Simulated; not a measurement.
Electronic density of states of amorphous indium oxide (In$_{42}$O$_{63}$), density 6.67 g/cm³, on a 2×2×2 Γ-centred mesh with a Gaussian width of 0.1 eV; energies count from the Fermi level, whose place inside the gap is arbitrary. Cell and mesh are small, so fine structure isn't converged. Calculation: PBE, scalar-relativistic without spin-orbit coupling (plane waves to 420 eV, PAW). Sampling: a 2×2×2 Γ-centred mesh; Fermi-Dirac width 0.02 eV; no spin polarisation. At PBE the levels at the filled edge of the gap are localised (band-tail or defect states). So small a spacing is near the smearing width and the bands' dispersion over the mesh, so it is a value of this cell and mesh.

The cell was made by melting and quenching with the CHGNet potential and then relaxed with DFT. O atoms were pushed apart under 1.9 Å during the dynamics, to hinder bonds among them. The hot cell started wider than the set density and was brought back towards it in steps. It is the lowest in DFT energy of 4 quenches. It is a model cell: composition and starting density were chosen by hand, and all elements were melted together. No dispersion term was used. Its density started from a set value of 6.67 and ended at 6.67 g/cm³. Cooling (nominally 180 K/ps over its main leg) ran many orders faster than in experiment, which tends to leave more defects and strain. A cell of this size samples the disorder only roughly. The volume was held where the preparation left it, at a PBE pressure of 0.6 GPa. Stress components on the final sampling reach 1.2 GPa.

(E - EF (eV), states/(eV atom)): (-12.00, 0.77); (-11.90, 0.67); (-11.80, 0.55); (-11.70, 0.45); (-11.60, 0.37); (-11.50, 0.29); (-11.40, 0.17); (-11.30, 0.07); (-11.20, 0.01); (-11.10, 0.00); (-11.00, 0.00); (-10.90, 0.00); (-10.80, 0.00); (-10.70, 0.00); (-10.60, 0.00); (-10.50, 0.00); (-10.40, 0.00); (-10.30, 0.00); (-10.20, 0.00); (-10.10, 0.00); (-10.00, 0.00); (-9.90, 0.00); (-9.80, 0.00); (-9.70, 0.00); (-9.60, 0.00); (-9.50, 0.00); (-9.40, 0.00); (-9.30, 0.00); (-9.20, 0.00); (-9.10, 0.00); (-9.00, 0.00); (-8.90, 0.00); (-8.80, 0.00); (-8.70, 0.00); (-8.60, 0.00); (-8.50, 0.00); (-8.40, 0.00); (-8.30, 0.00); (-8.20, 0.00); (-8.10, 0.00); (-8.00, 0.00); (-7.90, 0.00); (-7.80, 0.00); (-7.70, 0.00); (-7.60, 0.00); (-7.50, 0.00); (-7.40, 0.00); (-7.30, 0.00); (-7.20, 0.00); (-7.10, 0.00); (-7.00, 0.00); (-6.90, 0.00); (-6.80, 0.00); (-6.70, 0.00); (-6.60, 0.00); (-6.50, 0.00); (-6.40, 0.00); (-6.30, 0.00); (-6.20, 0.00); (-6.10, 0.01); (-6.00, 0.08); (-5.90, 0.21); (-5.80, 0.30); (-5.70, 0.35); (-5.60, 0.43); (-5.50, 0.50); (-5.40, 0.51); (-5.30, 0.55); (-5.20, 0.53); (-5.10, 0.44); (-5.00, 0.42); (-4.90, 0.44); (-4.80, 0.43); (-4.70, 0.37); (-4.60, 0.30); (-4.50, 0.26); (-4.40, 0.26); (-4.30, 0.32); (-4.20, 0.39); (-4.10, 0.45); (-4.00, 0.49); (-3.90, 0.50); (-3.80, 0.53); (-3.70, 0.57); (-3.60, 0.59); (-3.50, 0.62); (-3.40, 0.63); (-3.30, 0.64); (-3.20, 0.62); (-3.10, 0.61); (-3.00, 0.60); (-2.90, 0.63); (-2.80, 0.66); (-2.70, 0.68); (-2.60, 0.69); (-2.50, 0.69); (-2.40, 0.74); (-2.30, 0.75); (-2.20, 0.77); (-2.10, 0.80); (-2.00, 0.79); (-1.90, 0.80); (-1.80, 0.82); (-1.70, 0.84); (-1.60, 0.84); (-1.50, 0.89); (-1.40, 0.93); (-1.30, 0.94); (-1.20, 0.95); (-1.10, 1.00); (-1.00, 1.08); (-0.90, 1.14); (-0.80, 1.16); (-0.70, 1.00); (-0.60, 0.75); (-0.50, 0.54); (-0.40, 0.47); (-0.30, 0.40); (-0.20, 0.22); (-0.10, 0.07); (0.00, 0.01); (0.10, 0.01); (0.20, 0.01); (0.30, 0.00); (0.40, 0.00); (0.50, 0.00); (0.60, 0.00); (0.70, 0.00); (0.80, 0.00); (0.90, 0.00); (1.00, 0.00); (1.10, 0.03); (1.20, 0.05); (1.30, 0.04); (1.40, 0.02); (1.50, 0.00); (1.60, 0.00); (1.70, 0.04); (1.80, 0.07); (1.90, 0.06); (2.00, 0.06); (2.10, 0.05); (2.20, 0.04); (2.30, 0.02); (2.40, 0.04); (2.50, 0.05); (2.60, 0.05); (2.70, 0.05); (2.80, 0.06); (2.90, 0.09); (3.00, 0.10); (3.10, 0.12); (3.20, 0.17); (3.30, 0.19); (3.40, 0.16); (3.50, 0.12); (3.60, 0.11); (3.70, 0.12); (3.80, 0.14); (3.90, 0.21); (4.00, 0.26); (4.10, 0.26); (4.20, 0.27); (4.30, 0.35); (4.40, 0.35); (4.50, 0.34); (4.60, 0.33); (4.70, 0.39); (4.80, 0.40); (4.90, 0.37); (5.00, 0.36); (5.10, 0.36); (5.20, 0.35); (5.30, 0.34); (5.40, 0.31); (5.50, 0.28); (5.60, 0.23); (5.70, 0.17); (5.80, 0.18); (5.90, 0.19); (6.00, 0.22); (6.10, 0.24); (6.20, 0.26); (6.30, 0.32); (6.40, 0.31); (6.50, 0.28); (6.60, 0.30); (6.70, 0.31); (6.80, 0.30); (6.90, 0.30); (7.00, 0.32); (7.10, 0.32); (7.20, 0.33); (7.30, 0.32)

The level gap on this mesh is 0.27 eV; the broadening fills part of it in the curve.
